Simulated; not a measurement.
# Effect of As on a N site, symmetric start on GaN

Consider an 8-atom supercell of GaN in the wurtzite structure (space group P6_3mc, No. 186; a = 3.183 Å, c = 5.184 Å) at its relaxed geometry.

Modification: a neutral As on a N site, symmetric start, atoms relaxed at fixed cell.

Method: r2SCAN, PAW, cutoff 500 eV, without spin-orbit coupling, earlier PAW set. Settings: 5×8×5 k-points, 0.01 eV Fermi–Dirac smearing.

Pressure: 41.0 GPa (base 0.0 GPa)
Energy gained by relaxation: 3.98 eV
Largest displacement of a host atom from its site in the perfect cell, after taking out the median shift of the host atoms: 0.42 Å
Mean distance from the defect site to its nearest host atoms, each atom of the cell counted once: 4.15 bohr (base 3.68 bohr)

Final structure:

```xyz
8
Lattice="4.7749 -2.7568 0.0000 1.5916 2.7568 0.0000 0.0000 0.0000 5.1839" Properties=species:S:1:pos:R:3 pbc="T T T"
Ga     1.5683     0.9324     0.3722
Ga     4.7740     0.9195    -0.1010
Ga     4.5915    -0.8130     2.4665
Ga     3.3912     1.7178     2.4628
As     1.5596     0.9374     3.3305
N      4.8339     0.8849     3.2138
N      4.6822    -0.8654     0.5962
N      3.2490     1.7999     0.6229
```

In so small a cell the defect repeats every few ångströms: this is an ordered compound, not a dilute defect. The defect started on the symmetric site and kept its symmetry, so it may sit on a saddle. Seeded moments were not kept for As on a N site. The defect cell is spin-polarised and ends with 0.0 μB.
